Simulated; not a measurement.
A thermal frame of Ta (bcc), cell Ta54, begun in the crystal structure, held near 10 GPa [in the run: it stayed crystalline; mean temperature 288 K (target 300 K); density 17.10 g/cm³, volume -2 % from the start crystal's], from MD with PBE at 300 K. Method: PBE (plane waves, PAW).

```
Quantity                                           Value
-----------------  -------------------------------------
plane-wave cutoff                                 420 eV
k-points                      one point, (1/4, 1/4, 1/4)
Fermi-Dirac width                               0.086 eV
spin               not polarised; no spin-orbit coupling
```

A check of the k-sampling: on the last frame of the same run a denser mesh moved the PBE forces by 0.063 eV/Å rms, the static pressure by -0.62 GPa and the free energy by 11 meV/atom.

```xyz
54
Lattice="9.8270 0.0000 0.0000 0.0000 9.8270 0.0000 0.0000 0.0000 9.8270" Properties=species:S:1:pos:R:3:forces:R:3 pbc="T T T"
Ta   -0.0822   -0.1493    0.0475   0.029   0.537  -0.808
Ta    1.5912    1.5904    1.5968  -0.025  -0.612   0.148
Ta   -0.0517   -0.1523    3.2670  -0.396   0.569  -0.527
Ta    1.5022    1.5421    4.8263   0.688  -0.298   0.595
Ta   -0.1509   -0.1556    6.5761   0.643   0.203  -0.899
Ta    1.5408    1.4946    8.1278   0.430  -0.194   0.133
Ta   -0.0124    3.0903   -0.0725  -0.556   0.745   0.419
Ta    1.5408    4.7507    1.6232   0.053   0.571  -0.256
Ta   -0.0488    3.2037    3.2747  -0.204  -0.048  -0.227
Ta    1.6274    4.8620    4.8463  -0.357  -0.584   0.155
Ta   -0.0465    3.1574    6.5218  -0.196   0.076  -0.301
Ta    1.5593    4.7748    8.1051   0.196   0.120  -0.025
Ta   -0.0967    6.4260   -0.1409   0.549   0.476   0.737
Ta    1.5817    8.1047    1.6349  -0.250  -0.099  -0.488
Ta   -0.0523    6.5365    3.3402   0.097  -0.873  -1.259
Ta    1.6439    8.1379    4.8193  -0.500  -0.565   0.748
Ta   -0.1548    6.4435    6.4657   0.953  -0.088   0.390
Ta    1.5500    8.1440    8.0912   0.042  -0.917   0.534
Ta    3.2359   -0.1326   -0.0361  -0.430   0.313  -0.103
Ta    4.8807    1.6023    1.5444  -0.073  -0.641   0.437
Ta    3.2416   -0.0865    3.2328   0.000   0.374  -0.068
Ta    4.9688    1.5126    4.8834  -1.443  -0.127  -0.508
Ta    3.2202   -0.2221    6.4800   0.092   1.524   0.246
Ta    4.7835    1.5806    8.1969   0.515  -0.763  -0.794
Ta    3.2479    3.1978   -0.0834  -0.894  -0.032   0.401
Ta    4.8121    4.9114    1.5794   0.343  -1.232  -0.061
Ta    3.2233    3.1581    3.2242   0.203   0.182   0.233
Ta    4.8822    4.8044    4.8616  -0.165  -0.048  -0.372
Ta    3.1981    3.1625    6.4392  -0.034  -0.079   0.313
Ta    4.7658    4.8292    8.1423   0.907  -0.394  -0.462
Ta    3.1262    6.3534    0.0058  -0.066   1.040  -0.874
Ta    4.8126    8.0598    1.5217   0.201   0.308   0.410
Ta    3.2136    6.4975    3.1934  -0.056  -0.451   0.116
Ta    4.8193    8.0349    4.8870   0.878   0.480  -0.549
Ta    3.2902    6.4306    6.4394  -1.129   0.003   0.443
Ta    4.8024    8.0203    8.1036   0.375   0.210   0.554
Ta    6.4112   -0.1170    0.0127   0.608   0.204  -0.714
Ta    8.1340    1.5805    1.6566  -0.060  -0.349  -0.524
Ta    6.5272   -0.1009    3.2106  -0.574  -0.073  -0.106
Ta    8.1423    1.4920    4.9064   0.153   0.158  -0.368
Ta    6.4391   -0.0887    6.5200   0.363  -0.403   0.224
Ta    8.1402    1.5221    8.1784  -0.434  -0.161   0.028
Ta    6.4496    3.2298   -0.0603   0.351  -0.284   0.325
Ta    8.1312    4.9191    1.5762   0.361  -1.205   0.176
Ta    6.5035    3.1603    3.2418   0.178   0.487  -0.240
Ta    8.1140    4.8449    4.8433  -0.021  -0.579  -0.054
Ta    6.5040    3.1002    6.4243   0.058   0.819   1.247
Ta    8.1316    4.7403    8.1858  -0.107   0.008  -0.778
Ta    6.5144    6.4092   -0.0896  -0.478   0.408  -0.041
Ta    8.1085    8.0569    1.5905   0.338   0.166  -0.041
Ta    6.4684    6.4879    3.0989  -0.026  -0.275   1.248
Ta    8.0727    7.9994    4.8417   0.071   1.147   0.400
Ta    6.5458    6.3919    6.5042  -0.831   0.071   0.025
Ta    8.1128    8.0675    8.0924  -0.370   0.175   0.762
```

```yaml
free energy on this k-sampling (the code's own zero, frozen cores included): -536340.2 eV
static pressure (no kinetic part): 9.67 GPa
rms_force_component: 0.520 eV/Å
largest_force: 1.55 eV/Å on atom 23
```
